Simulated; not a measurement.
O on the 1x1 (10-10) surface of wurtzite ZnO (cut with top plane O + Zn), one in a 2x1 cell, energies for each (34.7 Å²). Energies are against ½ O2(g), without zero-point or thermal terms; each row is named by its start (#2, #3: further inequivalent places of a kind).

Host crystal: wurtzite ZnO, with a band gap (PBE, scalar-relativistic without spin-orbit coupling).

All values below come from PBE (plane waves to 420 eV, PAW).

Model: 33-atom slab, 9.4 Å thick at the start under the adsorbate (thin: gaps and levels are the slab's own), 3x4x1 mesh, Fermi-Dirac 0.01 eV, dipole correction, 16 atoms held, the rest relaxed; each run with such symmetry as its start has; spin-polarised, no spin-orbit, no U, no dispersion correction.

A negative adsorption energy means that the adsorbate is more stable on the surface than in its reference. Starts that drift may end in the same place. Heights count from the host atoms within 0.3 Å of the top one. Moments of ungapped slabs depend on the mesh.

```tsv
starting site	E_ads (eV)	height (Å)	nearest host atom (Å)	bonded to	change of the vacuum step (eV)	lateral drift (Å)	moment (μB)
top O (the adsorbate paired with a surface O atom)	1.01	1.07	O 1.50	O + Zn	0.98	0.7	0.0
top Zn	2.01	1.98	Zn 1.88	Zn	1.19	0.0	2.0
top Zn #2	2.60	1.53	Zn 2.13	Zn	0.83	0.3	2.0
over O at depth 0.9 Å (the adsorbate paired with a surface O atom)	1.44	0.36	O 1.55	O + 2 Zn	-0.06	0.0	0.0
hollow O-O-Zn-Zn-Zn	1.55	1.23	Zn 1.95	2 Zn	0.83	1.3	1.9
hollow beside O (the adsorbate paired with a surface O atom)	1.01	1.07	O 1.50	O + Zn	0.97	0.8	0.0
bridge Zn-Zn (span 3.3 Å) (the adsorbate paired with a surface O atom)	1.44	0.38	O 1.56	O + 2 Zn	-0.04	0.8	0.0
bridge Zn-Zn (span 3.3 Å) #2	1.80	1.07	Zn 1.91	Zn	0.61	0.4	2.0
```
